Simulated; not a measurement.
## Alloy series in Ge

Base system: Ge in the diamond structure (space group Fd-3m, No. 227).

```yaml
crystal:
  lattice:
    - [0.00000, 2.88084, 2.88084]
    - [2.88084, 0.00000, 2.88084]
    - [2.88084, 2.88084, 0.00000]
  atoms:
    - { symbol: Ge, position: [0.50000, 0.50000, 0.50000] }
    - { symbol: Ge, position: [0.75000, 0.75000, 0.75000] }
```

The other end (x = 1) is Cd in the diamond structure (space group Fd-3m, No. 227; a hypothetical phase, not in the database extracts checked): 37.48 Å³/atom, gap zero; this end may not be an ambient phase.

Cd replaces a fraction x of Ge; each row is one arrangement (x, atoms in the cell, starting space group or random), fully relaxed.

Level of theory: Kohn–Sham DFT with the PBE functional, run with PAW and 420 eV plane waves, no SOC.

Candidates:
(a) x(Cd) = 0.833, 6 atoms, Imm2
(b) x(Cd) = 0.625, 8 atoms, R3m
(c) x(Cd) = 0.5, 6 atoms, P3m1

Notes on the quantities. deviation of the volume from the linear: Vegard-type) interpolation.

Q: Order them by deviation of the volume from the linear, lowest first.

A: (a) x(Cd) = 0.833, 6 atoms, Imm2 (-27.7 %), (b) x(Cd) = 0.625, 8 atoms, R3m (-24.7 %), (c) x(Cd) = 0.5, 6 atoms, P3m1 (-20.2 %)

These are small ordered cells, not random alloys; other orderings at the same x differ. Stability against distortions was not tested. All final runs are without spin polarisation. Under x(Cd) = 0.833, 6 atoms, Imm2, x(Cd) = 0.625, 8 atoms, R3m and x(Cd) = 0.5, 6 atoms, P3m1 the cell changed shape so far that it is another structure. A zero or small gap of Ge can be the functional's error rather than a property of the material.
